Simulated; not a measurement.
**Sn, response to strain**

Take Sn (space group I4_1/amd, No. 141; a = 5.950 Å, c = 3.214 Å; relaxed with 0.1 eV smearing) as the base. Axes: x, y, z lie along a, b, c of the conventional cell.

Strains are applied to the cell and any free atomic positions relax; under biaxial strain the out-of-plane vector relaxes too; under stress the whole cell relaxes.

Levels (PAW, earlier PAW set): PBE (420 eV, no spin-orbit coupling); r2SCAN (500 eV, without spin-orbit coupling).

The base cell above is that of PBE; each level relaxes its own structures.

Notes on the quantities. energy relative to the base: free energy F.

```tsv
case	energy relative to the base, PBE	energy relative to the base, r2SCAN
biaxial strain −4.86 %, plane normal [001], relaxed out of plane	+44 meV/atom	+46 meV/atom
biaxial strain −1.82 %, plane normal [001], relaxed out of plane	+5.6 meV/atom	+6.3 meV/atom
biaxial strain −0.69 %, plane normal [001], relaxed out of plane	+0.8 meV/atom	+0.9 meV/atom
biaxial strain +1.04 %, plane normal [001], relaxed out of plane	+1.8 meV/atom	+2.1 meV/atom
isotropic strain +1.24 %	+5.5 meV/atom	+6.1 meV/atom
uniaxial strain ε_yy = −2.88 %	+4.3 meV/atom	+5.7 meV/atom
uniaxial strain ε_yy = −0.83 %	+0.4 meV/atom	+0.5 meV/atom
uniaxial stress, 2 GPa compression along z	+4.0 meV/atom	+3.6 meV/atom
```

The two levels differ by at most about 2.5 meV/atom. They put the cases in the same order.

A biaxial case was relaxed in a doubled cell and then solved in the primitive one. Stability under load was not tested beyond the relaxation.
